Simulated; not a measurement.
The reference is PbTe in the rock salt structure (space group Fm-3m, No. 225; a = 6.569 Å).

Structures relaxed with plane-wave PAW DFT at the PBE level (unnamed code 420 eV), no spin-orbit coupling, earlier PAW set.

Base:

Simulated powder pattern, Cu Kα1, λ = 1.54056 Å (kinematic, ideal powder, no thermal factors, no anomalous dispersion; the 8 strongest lines at most, above 2 %, up to 2θ = 90°):

| 2θ (°) | I/Imax (%) | hkl |
|---|---|---|
| 23.44 | 11 | (111) |
| 27.12 | 100 | (200) |
| 38.74 | 79 | (220) |
| 47.93 | 29 | (222) |
| 55.94 | 14 | (400) |
| 63.25 | 38 | (420) |
| 70.12 | 28 | (422) |
| 89.42 | 20 | (442) |

After one change:

Simulated powder pattern, Cu Kα1, λ = 1.54056 Å (kinematic, ideal powder, no thermal factors, no anomalous dispersion; the 8 strongest lines at most, above 2 %, up to 2θ = 90°):

| 2θ (°) | I/Imax (%) |
|---|---|
| 25.03 | 22 |
| 25.07 | 47 |
| 25.11 | 22 |
| 29.00 | 51 |
| 29.04 | 100 |
| 41.46 | 38 |
| 41.54 | 74 |
| 68.19 | 24 |

**Question.** Which change produced these results?
A. x(S) = 0.75, 8 atoms, C2/m
B. x(S) = 0.25, 8 atoms, C2/m
C. x(S) = 0.5, 8 atoms, C2/m
D. x(S) = 0.75, 8 atoms, I4/mmm

**Answer.** A, x(S) = 0.75, 8 atoms, C2/m. Its volume per atom is 29.04 Å³ against 35.44 Å³, and its space group is C2/m (No. 12).

These are small ordered cells, not random alloys; other orderings at the same x differ. Stability against distortions was not tested.
